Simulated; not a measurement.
An input for (SiC)7/(AlN)9 zinc blende (110) superlattice on SiC (AlN held in this type, which need not be the stable form):

Input:
```yaml
crystal:
  lattice:
    - [3.097054772, 0.0, 0.0]
    - [0.0, 4.379786024, 0.0]
    - [0.0, 0.0, 24.877366026]
  atoms:
    - { symbol: Si, position: [0.0, -0.0107222, 0.000531524] }
    - { symbol: C, position: [0.5, 0.228117833, 0.00094707] }
    - { symbol: Si, position: [0.5, 0.478729345, 0.062336991] }
    - { symbol: C, position: [0.0, 0.728831297, 0.061575308] }
    - { symbol: Si, position: [0.0, -0.020338734, 0.124324968] }
    - { symbol: C, position: [0.5, 0.229719699, 0.124622185] }
    - { symbol: Si, position: [0.5, 0.478997576, 0.186684856] }
    - { symbol: C, position: [0.0, 0.729178685, 0.186684856] }
    - { symbol: Si, position: [0.0, -0.020338734, 0.249044745] }
    - { symbol: C, position: [0.5, 0.229719699, 0.248747528] }
    - { symbol: Si, position: [0.5, 0.478729345, 0.311032721] }
    - { symbol: C, position: [0.0, 0.728831297, 0.311794404] }
    - { symbol: Si, position: [0.0, -0.0107222, 0.372838188] }
    - { symbol: C, position: [0.5, 0.228117833, 0.372422642] }
    - { symbol: Al, position: [0.5, 0.505301042, 0.435157755] }
    - { symbol: N, position: [0.0, 0.76565453, 0.434791762] }
    - { symbol: Al, position: [0.0, 0.016524264, 0.498243689] }
    - { symbol: N, position: [0.5, 0.266691941, 0.499093388] }
    - { symbol: Al, position: [0.5, 0.515953854, 0.561366297] }
    - { symbol: N, position: [0.0, 0.76693618, 0.560949237] }
    - { symbol: Al, position: [0.0, 0.016026104, 0.623872442] }
    - { symbol: N, position: [0.5, 0.267006295, 0.624035488] }
    - { symbol: Al, position: [0.5, 0.515896103, 0.686684856] }
    - { symbol: N, position: [0.0, 0.767064735, 0.686684856] }
    - { symbol: Al, position: [0.0, 0.016026104, 0.749497271] }
    - { symbol: N, position: [0.5, 0.267006295, 0.749334225] }
    - { symbol: Al, position: [0.5, 0.515953854, 0.812003416] }
    - { symbol: N, position: [0.0, 0.76693618, 0.812420476] }
    - { symbol: Al, position: [0.0, 0.016524264, 0.875126023] }
    - { symbol: N, position: [0.5, 0.266691941, 0.874276324] }
    - { symbol: Al, position: [0.5, 0.505301042, 0.938211957] }
    - { symbol: N, position: [0.0, 0.76565453, 0.938577951] }
basis:
  ecutwfc: 500
  ecutrho_ratio: 4
  xc_grid: 4
kpoints:
  mp_grid: { grid: [8, 6, 1] }
hamiltonian:
  xc: r2scan
  dispersion: none
  pseudopotentials: { kind: paw }
scf:
  n_extra_bands: 13
  occupations: { method: fermi_dirac, width: 0.01 }
  convergence: { dr2_threshold: 0.000000001 }
output:
  eigenstates:
    kpoints:
      - [0, 0, 0]
      - [0, 0, 0.5]
      - [0.5, 0.5, 0]
      - [0.5, 0, 0]
      - [0, 0.5, 0]
    e_range: [-4, 6]
    localisation: true
  eigenvalues: true
```

All values below come from r2SCAN (plane waves to 500 eV, PAW). No spin–orbit coupling. Its k-point mesh 8×6×1, Fermi–Dirac width 0.01 eV.

Write the closing report of this run, without the band table and long remarks, to eight decimals at most.


```
SCF converged after 10 iterations
Free energy (F): -14594.758954 eV
Harris-Foulkes:  -14594.758954 eV  (|F-HF|=8.37e-11)
Internal energy: -14594.758954 eV  (E = F + TS)
E sigma→0 (E₀):  -14594.758954 eV
Fermi energy:    9.639975 eV
--- Per-component energies (eV) ---
  E_band       = 263.100820
  E_kinetic    = 2385.159633
  E_local      = -2770.392506  (includes V_loc(G=0)·N_el)
  E_nonlocal   = 838.416160
  E_hartree    = 942.510014
  E_xc         = -1595.109411
  E_vxc        = -1897.356756  (∫ρ·V_xc dr)
  E_paw        = -9762.808151  (= ΣΔE_a)
  E_vpaw       = -274.138571  (= ΣTr[D̂ρ^β])
  E_aug_tail   = 0.000225  (compensation charges beyond the density's cutoff)
  E_vtau       = 96.393020  (kinetic-family band-sum trace: ∫τ·v_τ [+ j·A + Jᵃ·Aᵃ] dr)
  E_ewald      = -4631.019417
  E_core_change = -1.515501  (= ΣΔE_core)
  E_smearing   = 0.000000  (= −TS)
  E_closure    = 0.000000  (closes the sum)
  Σ components = -14594.758954   (vs F -14594.758954, Δ=0.00e0)
```

Cost: roughly 110 core-seconds.
